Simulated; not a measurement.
**ZrN: point defects**

The reference is a 16-atom supercell of ZrN in the rock salt structure (space group Fm-3m, No. 225; a = 4.5528 Å) at its relaxed geometry.

One neutral defect a cell, atoms relaxed at fixed cell.

Level of theory: PBEsol (PAW, scalar-relativistic without spin-orbit coupling), earlier PAW set.

```json
[
 {"variant": "perfect supercell", "pressure": "0.0 GPa", "largest displacement of a host atom from its site in the perfect cell": "–"},
 {"variant": "N on a Zr site (antisite), symmetric start", "pressure": "-0.4 GPa", "largest displacement of a host atom from its site in the perfect cell": "0.12 Å"},
 {"variant": "N interstitial (started 1.78 Å from the nearest host atom)", "pressure": "16.0 GPa", "largest displacement of a host atom from its site in the perfect cell": "…"},
 {"variant": "N vacancy, symmetric start", "pressure": "0.4 GPa", "largest displacement of a host atom from its site in the perfect cell": "0.05 Å"},
 {"variant": "Be on a Zr site", "pressure": "…", "largest displacement of a host atom from its site in the perfect cell": "0.17 Å"}
]
```

Q: What belongs in the blanks?

A: 
- N interstitial (started 1.78 Å from the nearest host atom), largest displacement of a host atom from its site in the perfect cell: 0.24 Å
- Be on a Zr site, pressure: -4.9 GPa

The cell is small, so the values are those of an ordered compound at a high defect concentration; dilute-limit values will differ. Defects with a symmetric start kept the site's symmetry and may sit on a saddle; the others started slightly shaken. All final runs are without spin polarisation. An odd electron count without spin: Zr7N9, Zr8N9 and Zr8N7.
